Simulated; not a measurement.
## Energy from pressure between two volumes: MgH2 (Cmm2, 6 atoms in the cell)

```yaml
crystal:
  lattice:
    - [4.53356, 0.00000, 0.00000]
    - [0.00000, 4.53356, 0.00000]
    - [0.00000, 0.00000, 3.02906]
  atoms:
    - { symbol: Mg, position: [0.00000, 0.00000, 0.01651] }
    - { symbol: Mg, position: [0.50000, 0.50000, 0.50000] }
    - { symbol: H, position: [0.30400, 0.30400, 0.00000] }
    - { symbol: H, position: [0.80400, 0.19600, 0.50000] }
    - { symbol: H, position: [0.19600, 0.80400, 0.50000] }
    - { symbol: H, position: [0.69600, 0.69600, 0.00000] }
```

Method of the run: PBE (plane waves, PAW).

Settings: basis.ecutwfc = 1010 eV; kpoints.mp_grid.grid = 6 6 8; hamiltonian.xc = pbe; hamiltonian.pseudopotentials = {kind: paw} (the program's default PAW files); scf.occupations.method = fermi_dirac; scf.occupations.width = 0.01 eV. This cutoff ends a ladder whose last two steps agree within 1 meV/atom.

The second cell is the first with its lattice scaled by 0.98, at the same fractional positions.

The starting cell has typed, rounded lattice constants, without a prior relaxation at this level. Its lattice was rescaled by up to half a per cent. One atom was moved a little off its site on purpose. The program's pressure includes its estimate of the finite-basis (Pulay) stress.

| cell | volume (Å³/atom) | pressure (GPa) | F less the first cell's (meV/atom) |
|---|---|---|---|
| first | 10.3761 | -0.62 | 0.00 |
| second | 9.7659 | 2.68 | ? |

Problem. Estimate the energy of the second cell from the pressures, and the bulk modulus between the two volumes.

Solution. With P = −dF/dV, the trapezoid gives ΔF ≈ −(P₁ + P₂)/2 · ΔV = −(1.030 GPa) · (-0.6102 Å³) = 3.92 meV/atom (1 eV/Å³ = 160.22 GPa). The modulus at fixed fractional positions is B = −ΔP/Δln V = 54 GPa, a mean over the interval. P(V) is curved, so the trapezoid lies high by about |ΔV|³·B·(1 + B′)/(12·V̄²) = 0.32 meV/atom for an assumed B′ = 4, which leaves 3.60 meV/atom. The runs gave 3.64 meV/atom, a miss of 0.04 meV/atom. Cases were kept where this miss is small, so the page shows the method and is no test of it.

Left out of this page: 15 runs of the series outside the window shown, repeating another row's setting, or not comparable.

Keys are those of the program.
